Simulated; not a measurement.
Output of an unnamed-code run (abridged):

```
WARN basis.ecutwfc = 420 eV, the default
WARN dft: RAYON_NUM_THREADS=1 ignored (pool sized by the plan → 1); use --threads N
Pseudopotentials: kind: paw
Pseudopotential: Ti, paw, valence charge 12
Pseudopotential: O, paw, valence charge 6
Crystal: 7 atoms, lattice volume = 106.757 Å³
Basis set: ecut = 420 eV, 2085 PW (Γ), exchange–correlation on 72×72×64 points (8 copies of the dense FFT grid, shifted against one another)
Bands: 47, of which v1, the nominal top of the filled ones, is band 39 counted from 1 (38 counted from 0)
Symmetry: 12 space group operations
Space group: P-31m (ITA 162), of the structure as read, at distance tolerance 4.7e-5 Å
k-points: 19 of 125
PAW frozen core: Ti, regenerated for the run's functional, and the local potential with it
PAW frozen core: O, regenerated for the run's functional, and the local potential with it
Initial density: superposition of atomic densities (chi_scale 0.1, normalization cell, long waves kept (reshape's long-wave potential 0.06 eV rms))
Initial wavefunctions: pseudopotential atomic-orbital guess
Eigensolver: davidson
Functional: x = pbesol(κ = 0.804, μ = 0.12345679012345678), c = pbesol(β = 0.046)
SCF iter   1: F=—  HF=-15414.248910 eV  |F-HF|=—  |Δ(HF+E_count)|=         —  Δρ=1.40e-1  dr2=3.36e1  ethr=3.10e-3  ⟨swp⟩=6.6  Hψ=3243  notcnv=0
all-band conjugate gradients solve this SCF's bands
preconditioner: auto → Resta (q_TF=auto, 2.589 Å⁻¹)
SCF iter   2: F=—  HF=-15408.632792 eV  |F-HF|=—  |Δ(HF+E_count)|=    5.62e0  Δρ=3.88e-2  dr2=3.52e0  ethr=3.10e-3  ⟨swp⟩=3.8  Hψ=1859  notcnv=0  defer=31
preconditioner: auto → Kerker (q_TF=auto, 2.589 Å⁻¹)
SCF iter   3: F=—  HF=-15408.012355 eV  |F-HF|=—  |Δ(HF+E_count)|=   6.20e-1  Δρ=1.91e-2  dr2=1.23e0  ethr=3.10e-3  ⟨swp⟩=2.0  Hψ=1310  notcnv=0  defer=33
SCF iter   4: F=—  HF=-15407.682219 eV  |F-HF|=—  |Δ(HF+E_count)|=   3.30e-1  Δρ=5.34e-3  dr2=7.22e-2  ethr=1.58e-3  ⟨swp⟩=2.0  Hψ=1299  notcnv=0  defer=37
SCF iter   5: F=—  HF=-15407.664491 eV  |F-HF|=—  |Δ(HF+E_count)|=   1.77e-2  Δρ=1.54e-3  dr2=4.17e-3  ethr=9.25e-5  ⟨swp⟩=2.0  Hψ=1362  notcnv=0  defer=38
SCF iter   6: F=—  HF=-15407.663590 eV  |F-HF|=—  |Δ(HF+E_count)|=   9.01e-4  Δρ=3.12e-4  dr2=1.23e-4  ethr=5.35e-6  ⟨swp⟩=2.0  Hψ=1201  notcnv=0  defer=38
SCF iter   7: F=—  HF=-15407.663567 eV  |F-HF|=—  |Δ(HF+E_count)|=   2.27e-5  Δρ=5.92e-5  dr2=5.56e-6  ethr=1.58e-7  ⟨swp⟩=2.3  Hψ=1258  notcnv=0  defer=38
SCF iter   8: F=—  HF=-15407.663479 eV  |F-HF|=—  |Δ(HF+E_count)|=   8.84e-5  Δρ=2.10e-5  dr2=4.54e-7  ethr=7.12e-9  ⟨swp⟩=2.0  Hψ=1470  notcnv=0  defer=38
SCF iter   9: F=-15407.663479 eV  HF=-15407.663479 eV  |F-HF|=1.27e-8  |Δ(HF+E_count)|=   9.97e-8  Δρ=5.12e-6  dr2=2.59e-8  ethr=1.28e-10  ⟨swp⟩=12.7  Hψ=3844  notcnv=0
SCF 1 converged in 9 iterations: F = -15407.663479 eV  dr2 = 2.59e-8
SCF converged after 9 iterations
Free energy (F): -15407.663479 eV
Harris-Foulkes:  -15407.663479 eV  (|F-HF|=1.27e-8)
Internal energy: -15407.657633 eV  (E = F + TS)
E sigma→0 (E₀):  -15407.660556 eV
Entropy (-TS):   -0.005846 eV (-0.835 meV/atom)
Fermi energy:    13.511620 eV
--- Per-component energies (eV) ---
  E_band       = -921.865044
  E_kinetic    = 1852.324125
  E_local      = -5521.839948  (includes V_loc(G=0)·N_el)
  E_nonlocal   = 422.662859
  E_hartree    = 2183.807022
  E_xc         = -762.438211
  E_vxc        = -961.068852  (∫ρ·V_xc dr)
  E_paw        = -6258.888566  (= ΣΔE_a)
  E_vpaw       = -1081.560226  (= ΣTr[D̂ρ^β])
  E_aug_tail   = 0.000250  (compensation charges beyond the density's cutoff)
  E_ewald      = -7324.156758
  E_core_change = 0.871595  (= ΣΔE_core)
  E_smearing   = -0.005846  (= −TS)
  E_closure    = -0.000000  (closes the sum)
  Σ components = -15407.663479   (vs F -15407.663479, Δ=0.00e0)
--- Forces (eV/Å), atoms counted from 1 ---
  atom   1  Ti     0.03895631     0.06747430    -0.07383567
  atom   2  Ti    -0.03895631    -0.06747430     0.07383567
  atom   3  Ti    -0.07791261    -0.00000000    -0.07383567
  atom   4  Ti     0.07791261    -0.00000000     0.07383567
  atom   5  Ti     0.03895631    -0.06747430    -0.07383567
  atom   6  Ti    -0.03895631     0.06747430     0.07383567
  atom   7  O      0.00000000     0.00000000     0.00000000
  max |Σ_I F_I| component: 4.16e-17 eV/Å
--- Stress (GPa, compression-positive) ---
       -4.203355      -0.000000      -0.000000
       -0.000000      -4.203355      -0.000000
       -0.000000      -0.000000      -4.225144
  P = ⅓ Tr σ = -4.2106 GPa (-42.106 kbar)
  The stress holds the Pulay correction. Without it, at fixed plane waves, as pw.x and ABINIT print it: P = -4.3163 GPa
--- Band table (eV; the first three rows and the last of 19) ---
  k-point 0: bands = ["-43.0741", "-42.9431", "-42.9294", "-42.9294", "-42.9243", "-42.9243", "-19.8685", "-19.5936", "-19.4903", "-19.4710", "-19.4710", "-19.4327", "-19.4327", "-19.3798", "-19.3798", "-19.3751", "-19.2948", "-19.2948", "-19.2768", [...]
  k-point 1: bands = ["-43.0628", "-42.9547", "-42.9289", "-42.9289", "-42.9247", "-42.9247", "-19.8089", "-19.5649", "-19.5596", "-19.5596", "-19.4861", "-19.4861", "-19.4722", "-19.4069", "-19.3022", "-19.3022", "-19.2956", "-19.2287", "-19.2287", [...]
  k-point 2: bands = ["-43.0354", "-42.9825", "-42.9276", "-42.9276", "-42.9259", "-42.9259", "-19.6616", "-19.6308", "-19.6308", "-19.5479", "-19.5479", "-19.5017", "-19.4849", "-19.4288", "-19.3401", "-19.2940", "-19.2305", "-19.2305", "-19.1655", [...]
  k-point 18: bands = ["-42.9981", "-42.9906", "-42.9662", "-42.9275", "-42.9240", "-42.9191", "-19.7934", "-19.6014", "-19.5895", "-19.5576", "-19.4727", "-19.4527", "-19.4125", "-19.3750", "-19.3575", "-19.2617", "-19.2414", "-19.2302", [...]
```

The structure:

```
CELL_PARAMETERS angstrom
      5.10479     0.00000     0.00000
     -2.55240     4.42088     0.00000
      0.00000     0.00000     4.73055
ATOMIC_POSITIONS crystal
  Ti 0.66886 0.66886 0.26073
  Ti 0.33114 0.33114 0.73927
  Ti 0.33114 0.00000 0.26073
  Ti 0.66886 0.00000 0.73927
  Ti 0.00000 0.33114 0.26073
  Ti 0.00000 0.66886 0.73927
  O  0.00000 0.00000 0.00000
```

Write an input that gives this output.

Other spellings and defaults could give the same log, and not every line can be read from it. The input that was run (DFT, PBEsol, plane waves, PAW files made with PBE):

Unnamed-code input:
```yaml
# Ti6O
crystal:
  lattice:
    - [5.104790, 0.000000, 0.000000]
    - [-2.552395, 4.420878, 0.000000]
    - [0.000000, 0.000000, 4.730550]
  atoms:
    - { symbol: Ti, position: [0.668860, 0.668860, 0.260730] }
    - { symbol: Ti, position: [0.331140, 0.331140, 0.739270] }
    - { symbol: Ti, position: [0.331140, 0.000000, 0.260730] }
    - { symbol: Ti, position: [0.668860, 0.000000, 0.739270] }
    - { symbol: Ti, position: [0.000000, 0.331140, 0.260730] }
    - { symbol: Ti, position: [0.000000, 0.668860, 0.739270] }
    - { symbol: O, position: [0.000000, 0.000000, 0.000000] }
kpoints:
  mp_grid: { grid: [5, 5, 5] }
hamiltonian:
  xc: pbesol
  pseudopotentials: { paw: { folder: ./paw }, kind: paw }
scf:
  occupations: { method: gaussian, width: 0.05 }
output:
  forces: true
  eigenvalues: true
  stress: true
```

The starting cell comes from a database of computed structures (which also holds hypothetical and non-ambient phases and stackings), without a prior relaxation at this level. Spin polarisation is off, so a magnetic state, if there is one, cannot be reached. With a pressure of about -4 GPa the cell is away from its equilibrium volume at this level. The unnamed code's pressure includes its estimate of the finite-basis (Pulay) stress.

The unnamed code is a program for electronic structure.
